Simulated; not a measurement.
The reference is C in the diamond structure (space group Fd-3m, No. 227; a = 3.5716 Å). Axes: x, y, z lie along the cube axes.

The change: uniaxial strain ε_xx = −2.24 %, all other strain components held at zero; the atoms relax in the strained cell.

Levels (PAW, earlier PAW set): PBE (420 eV, no spin-orbit coupling); r2SCAN (500 eV, no SOC); HSE06 (420 eV, no spin-orbit coupling); PBE+SOC (420 eV, with spin-orbit coupling); HSE06+SOC (420 eV, noncollinear with spin-orbit coupling).

One geometry, relaxed with PBE, under each level:

The valence-band top lists the three highest levels at Γ (Kramers pairs under SOC), from the VBM.

```json
[
 {"level": "PBE", "band gap": "3.59 eV", "lowest conduction level above the VBM at special points": "M 4.23 eV; X 4.76 eV; S₀ 5.07 eV; S 5.07 eV", "valence-band top at Γ": "0.00, -0.34, -0.34 eV", "electron mass": "1.5 mₑ along k, 0.29 mₑ across (off the special points)", "hole mass": "0.54 mₑ along x, 0.27 mₑ across (at Γ)", "pressure": "10.24 GPa"},
 {"level": "r2SCAN", "band gap": "3.78 eV", "lowest conduction level above the VBM at special points": "M 4.46 eV; X 5.02 eV; S₀ 5.34 eV; S 5.34 eV", "valence-band top at Γ": "–", "electron mass": "1.5 mₑ along k, 0.28 mₑ across (off the special points)", "hole mass": "0.49 mₑ along x, 0.26 mₑ across (at Γ)", "pressure": "6.07 GPa"},
 {"level": "HSE06", "band gap": "4.72 eV", "lowest conduction level above the VBM at special points": "M 5.36 eV; X 5.91 eV; S₀ 6.26 eV; Γ 6.61 eV", "valence-band top at Γ": "–", "electron mass": "–", "hole mass": "–", "pressure": "–"},
 {"level": "PBE+SOC", "band gap": "3.59 eV", "lowest conduction level above the VBM at special points": "M 4.23 eV; X 4.76 eV; S₀ 5.07 eV; S 5.07 eV", "valence-band top at Γ": "0.00, -0.33, -0.34 eV", "electron mass": "1.5 mₑ along k, 0.29 mₑ across (off the special points)", "hole mass": "0.54 mₑ along x, 0.27 mₑ across (at Γ)", "pressure": "10.23 GPa"},
 {"level": "HSE06+SOC", "band gap": "4.72 eV", "lowest conduction level above the VBM at special points": "M 5.36 eV; X 5.91 eV; S₀ 6.26 eV; Γ 6.61 eV", "valence-band top at Γ": "0.00, -0.35, -0.36 eV", "electron mass": "–", "hole mass": "–", "pressure": "–"}
]
```

Single points use the geometry relaxed with PBE. Their cutoffs differ, which shifts pressures a little. HSE06 was sampled on its mesh, a few special points and the semilocal edge points, so its gap is an upper bound. The spin-orbit shifts are approximate. Masses are band curvatures over ±0.01 Å⁻¹ around the edge. Along k means along the line from Γ to the band edge. Whether these cells are dynamically stable was not tested. Labels are those of the standard path for the cell's own space group.
